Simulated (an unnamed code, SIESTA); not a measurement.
A SIESTA input for a self-consistent single point of CuRu3 (I4/mmm, 4 atoms in the cell) (DFT, GGA PBEsol, numerical atomic orbitals DZP, PseudoDojo PBEsol standard norm-conserving potentials (rewritten from UPF to PSML)):

```
# files in the folder: Cu.psml Ru.psml (PseudoDojo PBEsol standard)
SystemName  CuRu3
SystemLabel siesta

NumberOfAtoms                4
NumberOfSpecies              2
%block ChemicalSpeciesLabel
  1 29 Cu
  2 44 Ru
%endblock ChemicalSpeciesLabel
LatticeConstant              1.0 Ang
%block LatticeVectors
    -1.831821000    1.831821000    3.867354000
     1.831821000   -1.831821000    3.867354000
     1.831821000    1.831821000   -3.867354000
%endblock LatticeVectors
AtomicCoordinatesFormat      ScaledCartesian
%block AtomicCoordinatesAndAtomicSpecies
     0.000000000    0.000000000    0.000000000  1
    -0.000000000    1.831821000    1.933677000  2
     1.831821000    0.000000000    1.933677000  2
     0.000000000    0.000000000    3.867354000  2
%endblock AtomicCoordinatesAndAtomicSpecies

XC.functional                GGA
XC.authors                   PBEsol
PAO.BasisSize                DZP
PAO.EnergyShift              0.005 Ry
MeshCutoff                   300 Ry
%block kgrid.MonkhorstPack
    8   0   0  0.0
    0   8   0  0.0
    0   0   8  0.0
%endblock kgrid.MonkhorstPack
OccupationFunction           MP
OccupationMPOrder            0
ElectronicTemperature        1160.45 K

MaxSCFIterations             150
SCF.Mixer.Method             Pulay
SCF.Mixer.Weight             0.25
SCF.Mixer.History            8
SCF.DM.Tolerance             1.0E-05
Diag.ParallelOverK           true
WriteForces                  true
```

### Question
Translate this input to the unnamed code.

### Answer
One input that does it (others would too):

Unnamed-code input:
```yaml
crystal:
  lattice:
    - [-1.831821, 1.831821, 3.867354]
    - [1.831821, -1.831821, 3.867354]
    - [1.831821, 1.831821, -3.867354]
  atoms:
    - { symbol: Cu, position: [0.000000, 0.000000, 0.000000] }
    - { symbol: Ru, position: [0.750000, 0.250000, 0.500000] }
    - { symbol: Ru, position: [0.250000, 0.750000, 0.500000] }
    - { symbol: Ru, position: [0.500000, 0.500000, 0.000000] }
kpoints:
  mp_grid:
    grid: [8, 8, 8]
hamiltonian:
  xc: pbesol
  pseudopotentials:
    paw: { folder: ./paw }
    kind: paw
scf:
  occupations:
    method: gaussian
    width: 0.1
output:
  forces: true
  eigenvalues: true
  stress: true
```

Basis settings and potentials, where a program has them, do not carry over. This input uses DFT, PBEsol, plane waves, PAW files made with PBE. Both were run: pressure 1.56 GPa in SIESTA and -0.62 in the unnamed code. The unnamed code's pressure is the one without its finite-basis correction.

On the unnamed code: the starting cell comes from a database of computed structures (which also holds hypothetical and non-ambient phases and stackings), without a prior relaxation at this level. Its lattice was rescaled by a random factor within 2.5 % of one. For this run, on top of that: lattice scaled by 0.98. Spin polarisation is off.

On SIESTA: the starting cell comes from a database of computed structures (which also holds hypothetical and non-ambient phases and stackings), without a prior relaxation at this level. Its lattice was rescaled by a random factor within 2.5 % of one. For this run, on top of that: lattice scaled by 0.98. Spin polarisation is off. Values carry the incompleteness of an atom-centred basis.
